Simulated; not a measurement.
A stack in vacuum: 4 layers of CdI2, started at parallel, no shift (CdI2 octahedral (1T); facing atoms over hollows or bridges).

The numbers are results of PBE+D3(BJ) (plane waves to 420 eV, PAW), not measurements. Spin–orbit coupling is left out; PBE gaps are too small against experiment; with elements this heavy it can move edges by tenths of an eV. Its k-point mesh 9×9×1, Fermi–Dirac width 0.01 eV. A dipole correction is on.

Problem. Predict its spacing and gap.

Solution. 
- gap between facing atomic planes = 3.37, 3.37, 3.37 Å
- step of the vacuum level across the stack (top less bottom) = 0.00 eV
- PBE gap over the mesh and listed points off it = 2.34 eV, indirect (lowest direct gap 2.49 eV)
- valence and conduction edges under the vacuum level of the lower face = 6.25 and 3.92 eV
